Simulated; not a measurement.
Start of a relaxation of Sn (diamond start, 16-atom cell) (held in this type by symmetry, stable or not):

```xyz
16
Lattice="0.0000 6.5700 6.5700 6.5700 0.0000 6.5700 6.5700 6.5700 0.0000" Properties=species:S:1:pos:R:3 pbc="T T T"
Sn     4.9275     4.9275     4.9275
Sn     8.2125     8.2125     4.9275
Sn     8.2125     4.9275     8.2125
Sn    11.4974     8.2125     8.2125
Sn     4.9275     8.2125     8.2125
Sn     8.2125    11.4974     8.2125
Sn     8.2125     8.2125    11.4975
Sn    11.4975    11.4975    11.4975
Sn     3.2850     3.2850     3.2850
Sn     6.5700     6.5700     3.2850
Sn     6.5700     3.2850     6.5700
Sn     9.8550     6.5700     6.5700
Sn     3.2850     6.5700     6.5700
Sn     6.5700     9.8550     6.5700
Sn     6.5700     6.5700     9.8550
Sn     9.8550     9.8550     9.8550
```

These are PBE (plane waves to 420 eV, PAW) values and carry that method's errors. No spin–orbit coupling. Its k-point mesh 4×4×4, Fermi–Dirac width 0.01 eV.

Held fixed: nothing of the cell; free forces relaxed under 0.03 eV/Å.

Q: What does it relax into, and how much energy is released?

A: The energy falls by 0.098 eV, and the end has space group Fd-3m, which the start had and the run cannot lower.

```xyz
16
Lattice="0.0000 6.6596 6.6596 6.6596 0.0000 6.6596 6.6596 6.6596 0.0000" Properties=species:S:1:pos:R:3 pbc="T T T"
Sn     4.9947     4.9947     4.9947
Sn     8.3245     8.3245     4.9947
Sn     8.3245     4.9947     8.3245
Sn    11.6543     8.3245     8.3245
Sn     4.9947     8.3245     8.3245
Sn     8.3245    11.6543     8.3245
Sn     8.3245     8.3245    11.6543
Sn    11.6543    11.6543    11.6543
Sn     3.3298     3.3298     3.3298
Sn     6.6596     6.6596     3.3298
Sn     6.6596     3.3298     6.6596
Sn     9.9894     6.6596     6.6596
Sn     3.3298     6.6596     6.6596
Sn     6.6596     9.9894     6.6596
Sn     6.6596     6.6596     9.9894
Sn     9.9894     9.9894     9.9894
```
